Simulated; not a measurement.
**Short convergence ladders for Ca2Si (Fm-3m, 3 atoms in the cell)**

```xyz
3
Lattice="0.0000 3.5673 3.5673 3.5673 0.0000 3.5673 3.5673 3.5673 0.0000" Properties=species:S:1:pos:R:3 pbc="T T T"
Ca     5.3510     5.3510     5.3510
Ca     1.7837     1.7837     1.7837
Si     0.0000     0.0000     0.0000
```

Base method: LDA (PW92), default PAW files made with PBE (plane waves).

Base settings: basis.ecutwfc = 420 eV; kpoints.mp_grid.grid = 6 6 6; hamiltonian.xc = lda; hamiltonian.pseudopotentials = {kind: paw} (the program's default PAW files); scf.occupations.method = fermi_dirac; scf.occupations.width = 0.05 eV.

The count of work is k-points × plane waves × bands × iterations; it is no time. Core times come from one kind of shared machine, to one figure; runs under 30 s give none.

**Zone-centre phonons against the cutoff**

In this ladder: scf.occupations.method = fixed; scf.occupations.width = default; phonons.method = dfpt; phonons.dielectric = true; phonons.rigid_motions = translations.

The mesh stays at the base's, so the ladder's end is converged at best in this setting alone.

Frequencies are those of the unrelaxed cell, without the LO-TO term of polar crystals.

Only quantities that move along the ladder and can be compared are tabulated.

ε∞ and Born charges come from denser meshes that the program picks itself.

```tsv
basis.ecutwfc	highest zone-centre frequency (cm⁻¹)	lowest optical frequency (cm⁻¹)	largest Born charge (mean of the diagonal) (e)	mean ε∞
210 eV	217.2	186.4	3.669	12.897
250 eV	215.0	185.2	3.765	12.917
295 eV	205.6	183.8	3.770	12.897
355 eV	207.6	183.4	3.772	12.877
420 eV	207.5	183.4	3.772	12.872
505 eV	207.5	183.4	3.772	12.871
630 eV	207.5	183.4	3.772	12.871
```

Coarsest basis.ecutwfc that holds the largest Born charge (mean of the diagonal) within 0.02 e of the last step, with all finer ones: 250 eV; the step before is off by 0.10 e.

Coarsest basis.ecutwfc that holds the lowest optical frequency within 2 cm⁻¹ of the last step, with all finer ones: 250 eV; the step before is off by 3.0 cm⁻¹.

Coarsest basis.ecutwfc that holds the mean ε∞ within 0.02 of the last step, with all finer ones: 355 eV; the step before is off by 0.025.

**The dielectric constant against the mesh**

In this ladder: scf.occupations.method = fixed; scf.occupations.width = default; dielectric = true; dielectric.field_mesh = kpoints.

Only quantities that move along the ladder and can be compared are tabulated.

| kpoints.mp_grid.grid | largest Born charge (mean of the diagonal) (e) | mean ε∞ |
|---|---|---|
| 2 2 2 | 4.302 | 8.903 |
| 3 3 3 | 3.524 | 8.802 |
| 4 4 4 | 3.723 | 10.441 |
| 5 5 5 | 3.737 | 11.154 |
| 6 6 6 | 3.759 | 11.774 |
| 8 8 8 | 3.768 | 12.364 |
| 10 10 10 | 3.771 | 12.632 |
| 12 12 12 | 3.772 | 12.757 |
| 15 15 15 | 3.772 | 12.832 |

Coarsest kpoints.mp_grid.grid that holds the mean ε∞ within 0.1 : not settled: the last two steps still differ by 0.075 , over half the tolerance, so the ladder does not show it.

Coarsest kpoints.mp_grid.grid that holds the largest Born charge (mean of the diagonal) within 0.02 e of the last step, with all finer ones: 6 6 6; the step before is off by 0.035 e.

**The size of the supercell around a displaced atom**

On Ca2Si (Fm-3m, 6 atoms in the cell), and larger cells.

Steps: 2 x 1 x 1 supercell, one Ca atom moved by 0.02 angstrom along z; 2 x 2 x 1 supercell, one Ca atom moved by 0.02 angstrom along z; and so on, with the mesh thinned in proportion.

Only quantities that move along the ladder and can be compared are tabulated.

| atoms | largest change of a force by the displacement (eV/Å) | count of work / last | core time / last (rough) |
|---|---|---|---|
| 6 | 0.0679 | 0.062 | – |
| 12 | 0.0728 | 0.12 | – |
| 24 | 0.0696 | 0.23 | 0.2 |
| 36 | 0.0692 | 0.74 | 0.5 |
| 54 | 0.0695 | 1.0 | 1 |

Smallest size that holds the largest change of a force by the displacement within 0.002 eV/Å of the last step, with all finer ones: 24, at 0.23 of the last step's count of work and about 0.2 of the last step's time; the step before is off by 0.0033 eV/Å.

On the base run: the starting cell comes from a database of computed structures, without a prior relaxation at this level. It is a hypothetical cubic (antifluorite) form; Ca2Si as known is orthorhombic. Its lattice was rescaled by up to half a per cent.

Left out of this page: 1 run of the series stopped by limits of time or memory.

Keys are those of the program.
